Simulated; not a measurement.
Relaxed slabs of Mo2Te4 in one surface cell, with vacuum along the third vector.

Level of theory: PBE with D3(BJ) dispersion (plane waves to 420 eV, PAW).

Slab: 6 atoms; k 9x9x1, smearing 0.1 eV, dipole-corrected; all atoms relaxed in a fixed cell, which is stretched in the plane against real MoTe2; work functions are for the top face, and slab B has a gap, so its value depends on where the smearing puts the Fermi level in that gap; held to the start's symmetry, so lower structures may exist; no spin, no spin-orbit, no U.

Slab A:

```xyz
6
Lattice="3.7271 0.0000 0.0000 -1.8635 3.2277 0.0000 0.0000 0.0000 28.0000" Properties=species:S:1:pos:R:3 pbc="T T T"
Mo     1.8635     1.0759     9.8255
Te     0.0000     2.1518     8.0857
Te     0.0000     2.1518    11.5510
Mo     0.0000     2.1518    16.3304
Te     3.7271     0.0000    14.6012
Te     3.7271     0.0000    18.0662
```

Slab B:

```xyz
6
Lattice="3.7271 0.0000 0.0000 -1.8635 3.2277 0.0000 0.0000 0.0000 28.0000" Properties=species:S:1:pos:R:3 pbc="T T T"
Mo     1.8635     1.0759     9.6794
Te     0.0000     2.1518     7.9414
Te     0.0000     2.1518    11.4162
Mo     1.8635     1.0759    17.1240
Te     0.0000     2.1518    15.3871
Te     0.0000     2.1518    18.8619
```

**Question.** Rank these by energy (lowest first), as PBE with D3(BJ) dispersion gives it.

**Answer.** A (0.00 eV a cell, work function 4.44 eV), B (0.18 eV a cell, work function 4.61 eV)
